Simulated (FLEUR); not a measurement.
FLEUR run on ZrCrF₆ (Fm-3m, 8 atoms in the cell): self-consistent single point.

Level of theory: PBEsol, all-electron FLAPW (FLEUR), scalar-relativistic valence.

The change in words: lattice scaled by 0.98. Reference geometry:
```
ZrCrF6
1.0
    0.00000     4.11266     4.11266
    4.11266     0.00000     4.11266
    4.11266     4.11266     0.00000
Zr Cr F
1 1 6
Direct
  0.50000   0.50000   0.50000
  0.00000   0.00000   0.00000
  0.74565   0.25435   0.74565
  0.25435   0.74565   0.25435
  0.74565   0.25435   0.25435
  0.25435   0.74565   0.74565
  0.74565   0.74565   0.25435
  0.25435   0.25435   0.74565
```
Moments meant for the start (each program seeds them in its own way; μB, in the order of the atoms Zr Cr F F F F F F): 0.0 3.0 0.0 0.0 0.0 0.0 0.0 0.0.

Reference input (self-consistent single point, DFT, PBEsol, all-electron FLAPW (FLEUR), scalar-relativistic valence): Kmax = 4.8 1/bohr; GmaxXC = 14.4 1/bohr; xcFunctional = PBEs; jspins = 2; l_soc = F; mode = hist; fermiSmearingEnergy = 0.00367493 Htr; mesh (inpgen div1-3) = 5 5 5; inpgen gamma flag = false; Gmax = 14.4 1/bohr; numbands = 0; maxIterBroyd = 40. This run's input differs from it in these lines:

```diff
@@ -6,3 +6,3 @@
 0.7071067812 0.7071067812 0.0000000000
-10.9909784226
+10.7711592283
 1.0 1.0 1.0
@@ -50,5 +50,5 @@
          <bravaisMatrix>
-            <row-1>    0.0000000000000000     7.7717953746433395     7.7717953746433395</row-1>
-            <row-2>    7.7717953746433395     0.0000000000000000     7.7717953746433395</row-2>
-            <row-3>    7.7717953746433395     7.7717953746433395     0.0000000000000000</row-3>
+            <row-1>    0.0000000000000000     7.6163597317158898     7.6163597317158898</row-1>
+            <row-2>    7.6163597317158898     0.0000000000000000     7.6163597317158898</row-2>
+            <row-3>    7.6163597317158898     7.6163597317158898     0.0000000000000000</row-3>
          </bravaisMatrix>
```

Log, with long lists cut:

```
 Iteration:     1   Distance:      21.11262515 me/bohr^3
 Iteration:     2   Distance:      13.53208406 me/bohr^3
 Iteration:     3   Distance:      11.81588068 me/bohr^3
 Iteration:     4   Distance:       7.82716576 me/bohr^3
 Iteration:     5   Distance:       6.32774164 me/bohr^3
   [... 10 lines left out ...]
 Iteration:    16   Distance:       0.00036477 me/bohr^3
 Iteration:    17   Distance:       0.00030844 me/bohr^3
 Iteration:    18   Distance:       0.00012426 me/bohr^3
 Iteration:    19   Distance:       0.00000787 me/bohr^3
 Reset of history
 Run finished successfully
 Stop message:
   Structural relaxation: new displacements generated

[file out, last iteration]
             iter=     20
[...]
          total density-effective poten   -8.4299126771E+03
          total charge density-energy d   -2.2065418196E+02
 Updated energy parameters for spin:           1
 Updated energy parameters for spin:           2
[...]
 fermi energy and band-weighting factors:

[...]
FERMIE:
          first approx. to ef    (T=0)  :   0.172260 htr   (energy of the highest occ. eigenvalue)
          number of occ. states  (T=0)  :        683
          first approx. to seigv (T=0)  : -34.859531 htr
          sum of weights of occ. states :  68.008000
          sum of semicore charge        :   0.000000 e
FERHIS:  Fermi-Energy by histogram:
          bandgap                     :   0.000799 htr
   [... lines left out ...]
          charge neutrality (T=0)     :   0.008000    (zero if the highest occ. eigenvalue is "entirely" occupied)
     EF_NEWTON:  Adjust Fermi-Energy by Newton-Method.
 Direct bandgap for spin            1 :    6.4619751266076775E-003  Htr
 Direct bandgap for spin            2 :   0.25632385326220269       Htr
 ---->    free energy=                     -5244.9081691188 htr
   [... lines left out ...]
 TOTAL FORCE FOR ATOM TYPE=  1  X=  7.616   Y=  7.616   Z=  7.616
                       FX_TOT= 0.000000 FY_TOT= 0.000000 FZ_TOT= 0.000000
 TOTAL FORCE FOR ATOM TYPE=  2  X=  0.000   Y=  0.000   Z=  0.000
                       FX_TOT= 0.000000 FY_TOT= 0.000000 FZ_TOT= 0.000000
 TOTAL FORCE FOR ATOM TYPE=  3  X=  0.000   Y= -3.874   Z=  0.000
                       FX_TOT= 0.000000 FY_TOT= 0.007451 FZ_TOT= 0.000000
```

The run converged in 19 iterations. FLEUR gives forces in its relaxation mode, with a further iteration, so its stop message speaks of a relaxation. Against the reference run the free energy rises by 2.9 meV/atom and the size of the net moment stays at 0.50 μB/atom.

The starting cell comes from a database of computed structures (which also holds hypothetical and non-ambient phases and stackings), without a prior relaxation at this level. Its lattice was rescaled by a random factor within 2.5 % of one. For this run, on top of that: lattice scaled by 0.98. With one magnetic atom in the cell only a parallel order is possible. Values depend on the basis (sphere radii, cutoffs, local orbitals), which need not be converged. The log's line on a gap gives a spacing of levels on this mesh, which the program prints for metals too.

Cost on one core of a shared machine: roughly 7 min.
